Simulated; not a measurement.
The reference is Mg2FeH6 (space group Fm-3m, No. 225; non-magnetic).

```
Mg2FeH6
1.0
    0.00000     3.17202     3.17202
    3.17202     0.00000     3.17202
    3.17202     3.17202     0.00000
Mg Fe H
2 1 6
Direct
  0.25000   0.25000   0.25000
  0.75000   0.75000   0.75000
  0.00000   0.00000   0.00000
  0.75561   0.24439   0.75561
  0.24439   0.75561   0.24439
  0.75561   0.24439   0.24439
  0.24439   0.75561   0.75561
  0.75561   0.75561   0.24439
  0.24439   0.24439   0.75561
```

Cartesian axes are those of the cell as printed.

Calculations: PBEsol (PAW, no SOC).

Modification: uniaxial strain ε_xx = +1.02 %, all other strain components held at zero, atoms relaxed at fixed cell.

Stress of the strained cell less that of the base (GPa, compression positive):
```
  -1.73    0.00    0.00
   0.00   -0.39    0.00
   0.00    0.00   -0.39
```

Q: Which relaxed-ion elastic constants does this give?

A: −Δσ_ii/ε with ε = 0.0102: C11 ≈ 169 GPa, C12 ≈ 38 GPa and C13 ≈ 38 GPa.

Whether these cells are dynamically stable was not tested. Seeded moments were not kept for the base. All final runs are without spin polarisation.
